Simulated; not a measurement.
## Ga(As,Sb): Ga2AsSb

A 64-atom cell of Ga(As,Sb) started in the zinc blende structure, site fractions As 0.500, Sb 0.500, short-range order +0.21 among the nearest mixed sites of the first mixed sublattice (0 is random, a negative value favours unlike neighbours), space group P1 at the end.

The mixing enthalpy is taken against the end members in the zinc blende type, relaxed in the same cell and mesh.

These are PBE (plane waves to 420 eV, PAW) values and carry that method's errors. Spin–orbit coupling is left out; with elements this heavy it can move edges by tenths of an eV. Its k-point mesh 2×2×2 shifted by 0.5, 0.5, 0.5, Fermi–Dirac width 0.01 eV.

| Quantity | Result |
|---|---|
| volume per atom | 26.74 Å³ |
| Ga–Sb bonds (within 1.22 times the sum of covalent radii) | 2.654 Å on average, from 2.633 to 2.681 (64) |
| As–Ga bonds (within 1.22 times the sum of covalent radii) | 2.528 Å on average, from 2.493 to 2.561 (64) |
| mixing enthalpy per site of the mixed sublattice | 51 meV |
| departure of the mean lattice parameter from Vegard's line | under 0.15 %, inside the noise of the relaxations |
| PBE gap over the mesh and listed points off it | closed or nearly so |

```
CELL_PARAMETERS angstrom
     11.96437     0.00032     0.00024
      0.00032    11.95686    -0.00013
      0.00024    -0.00013    11.96124
ATOMIC_POSITIONS crystal
  Ga 0.49290 0.99208 0.99431
  Ga 0.75001 0.24911 0.00065
  Ga 0.75010 0.98483 0.24782
  Ga 0.00018 0.98349 0.99983
  Ga 0.25009 0.24931 0.98701
  Ga 0.49992 0.51719 0.99972
  Ga 0.75091 0.75051 0.99928
  Ga 0.24998 0.98364 0.24886
  Ga 0.49877 0.24906 0.24807
  Ga 0.75142 0.51748 0.24851
  Ga 0.50011 0.98239 0.50023
  Ga 0.75109 0.24882 0.50260
  Ga 0.75079 0.98373 0.74985
  Ga 0.00693 0.50989 0.99426
  Ga 0.24917 0.75040 0.00032
  Ga 0.99985 0.24881 0.24893
  Ga 0.24207 0.51058 0.24051
  Ga 0.50604 0.75632 0.24257
  Ga 0.00082 0.98553 0.50214
  Ga 0.24875 0.24863 0.49960
  Ga 0.49890 0.50269 0.50227
  Ga 0.75627 0.75547 0.49347
  Ga 0.25443 0.99189 0.75665
  Ga 0.49306 0.24083 0.75782
  Ga 0.75716 0.51065 0.75820
  Ga 0.00065 0.74964 0.24822
  Ga 0.00009 0.51783 0.50026
  Ga 0.24398 0.75549 0.50825
  Ga 0.00809 0.25708 0.75685
  Ga 0.24413 0.51031 0.75605
  Ga 0.49275 0.75499 0.75643
  Ga 0.00043 0.75079 0.75100
  Sb 0.62314 0.11694 0.12288
  Sb 0.87703 0.38294 0.12278
  Sb 0.87507 0.11661 0.37513
  Sb 0.12693 0.11852 0.12111
  Sb 0.37315 0.37980 0.11912
  As 0.62705 0.63374 0.12247
  As 0.87540 0.86711 0.12436
  Sb 0.37498 0.11617 0.37490
  Sb 0.62740 0.37934 0.37294
  As 0.87730 0.63383 0.37272
  Sb 0.62303 0.11618 0.62710
  Sb 0.87901 0.38193 0.62725
  Sb 0.87736 0.11898 0.87450
  As 0.12293 0.63241 0.12046
  As 0.37482 0.87011 0.12110
  Sb 0.12307 0.38179 0.37460
  Sb 0.37291 0.63264 0.37303
  As 0.62711 0.86988 0.37242
  Sb 0.12604 0.11926 0.62895
  Sb 0.37107 0.37636 0.63108
  Sb 0.62684 0.63305 0.62729
  As 0.87688 0.86800 0.62506
  As 0.37219 0.11788 0.87564
  Sb 0.62283 0.37929 0.87639
  As 0.87933 0.63211 0.87731
  As 0.12350 0.86839 0.37553
  As 0.12317 0.63182 0.62920
  As 0.37264 0.87214 0.62950
  As 0.12749 0.38208 0.87558
  As 0.37107 0.63179 0.87710
  As 0.62278 0.87050 0.87662
  As 0.12664 0.86895 0.87529
```
